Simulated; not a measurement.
Starting geometry of a relaxation of a model of amorphous Si40O20, as a machine-learned potential (CHGNet) left it. It is a model cell: composition and starting density were chosen by hand, and all elements were melted together. Formal charges leave 120 electrons over.

```
OSi2
1.0
   10.35762     0.00000     0.00000
    0.00000    10.35762     0.00000
    0.00000     0.00000    10.35762
Si O
40 20
Cartesian
  8.05627   5.22833   4.78260
  9.51132   0.09596   9.20551
  3.28999  10.34791   8.20343
  4.80365   4.67970   1.71882
  6.41696   3.55482   6.99730
  7.93058   1.01448   6.49728
  8.29650   2.78644   0.68916
  7.72151   0.72600   1.74483
  2.44056   9.25143  10.10681
  7.87963   6.62942   8.88051
  1.54870   6.15164   2.38904
  2.03490   2.98639   7.69660
  2.27696   5.32470   7.22479
  1.89137   2.96107  10.04958
  9.33342   9.22938   2.37967
  6.65625   4.48930   0.30501
  4.16452   6.49530   7.98680
  0.56259   8.64446   8.84667
  3.14850   5.94734   0.73016
  1.47988   5.20634   9.51475
  0.75136   8.10779   1.27850
  9.52603   2.42138   4.32991
 10.17109   0.74915   7.09697
 10.35714   1.77685   0.25950
  6.04596   5.18055   8.52034
 10.04526   1.10877   2.49778
  3.50357   2.72186   1.39419
  6.61124   1.09647   3.71875
 10.06273   6.72510   9.90806
  9.24859   4.48749   2.06557
  5.39501   6.14891   3.46686
  2.99203   5.22368   4.98361
  4.48712   8.62022   7.03819
  4.23726   7.72477   9.99314
  8.12979   6.24469   0.91744
  9.63060   7.87888   5.29471
  5.57950   1.08056  10.00040
  4.19072   2.45324   5.03190
  6.47689   8.48860   9.06234
  4.76649   9.07643   3.92994
  4.24423   8.60568   5.40614
  8.76092   4.00140   3.70566
  5.37116   2.18228   3.87548
  5.22119   7.73967   3.08711
  4.99897   3.10059   6.30478
  6.97614   5.98064   3.84475
  6.12063   9.98869   4.26352
  7.36234   4.29342   5.88466
  2.05299   6.08958   3.96804
  7.25811   2.21681   7.44543
  0.67495   2.22991   7.15118
  7.84700   1.68838   4.81801
  9.20899   6.21373   5.30640
  0.47062   4.85685   2.22669
  9.06789   8.45534   3.81313
  4.59061   1.56740   0.87358
  3.12445   3.61795   4.52998
  4.58967   0.96671   8.67915
  4.53879   5.78721   4.81702
  6.08996   8.90184   7.43606
```

Method: PBE, scalar-relativistic without spin-orbit coupling (plane waves to 420 eV, PAW). Sampling: the zone centre alone; Fermi-Dirac width 0.02 eV; no spin polarisation. The cell may change its volume and shape.

Cut-offs for bonds: Si-Si 2.60 Å, Si-O 2.08 Å, O-O 1.58 Å. Two cations that share two anions don't count as bonded, nor two that share one unless they lie closer than Si-Si 2.38 Å.

What does the relaxation do?

The energy falls by 209 meV/atom in 62 steps, and the largest force component goes from 1.72 to 0.028 eV/Å. The run converged. The volume changes by -2.5 %, to 1083.3 Å³ (the energy change holds a step of up to some meV/atom where a fresh plane-wave basis is taken at the new cell). Stress components of up to 0.0 GPa stay. Mean coordination at one set of cut-offs (Si counts both Si and O neighbours): Si 3.65 to 3.90, O 2.10 to 2.10. A later run seeded with moments lost them.

Which 12 atoms move most, and how (Å, apart from the cell's own change and a common shift)?


```csv
atom,dx,dy,dz
Si34,-1.73,-0.61,-0.29
Si18,-0.41,0.28,-1.25
Si39,0.66,1.09,0.32
Si35,0.10,1.00,0.78
O55,1.04,0.10,0.54
Si9,-0.60,0.28,-0.93
Si2,-0.62,0.91,0.16
Si10,-0.26,0.41,0.97
Si20,-0.47,0.27,-0.92
Si22,0.59,0.77,-0.43
O41,0.91,0.05,0.46
Si21,-0.67,-0.75,-0.15
```
